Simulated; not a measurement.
Start from LaCoO₃ (orthorhombic Imma perovskite cell, not the rhombohedral phase of the real material; 10 atoms a cell; ferromagnetic).

Computed with PBEsol, spin-orbit coupling left out.

One change was made to it. Results:

The shortest interatomic distance decreases by 0.031 Å to 1.884 Å; the largest site moment drops by 0.2 μB (1.0 μB → 0.8 μB); the density increases by 0.28 g/cm³ (7.50 g/cm³ → 7.78 g/cm³); the magnetic state stays ferromagnetic.

Task: Name the change that was made.
(A) P = −1 GPa
(B) P = 1.5 GPa
(C) P = 7.5 GPa
(D) P = 0.3 GPa
(E) P = 10 GPa

Result: C, P = 7.5 GPa. For comparison, the largest site moment in the other runs: P = 1.5 GPa gives 0.9 μB; P = −1 GPa gives 1.0 μB; P = 10 GPa gives 0.0 μB; P = 0.3 GPa gives 1.0 μB.

All results are from a Γ-centred 8×8×8 k-mesh. The unpressurised cell was relaxed from a distorted triclinic (P-1) start and rose to Imma; the runs under pressure started from Imma, so their stability against distortions that lower the symmetry is untested. In the 10 GPa run the moments vanished during the relaxation. Ferromagnetic and non-magnetic states were not compared at each pressure, so the ferromagnetic state at 7.5 GPa may not be the lowest, and the pressure at which the moment vanishes is not settled by these runs. No Hubbard U is applied, and the spin state is the run's own (LaCoO3 ferromagnetic; LaCoO3 non-magnetic); the real material is a non-magnetic, low-spin insulator at low temperature, not the ferromagnetic metal found here.
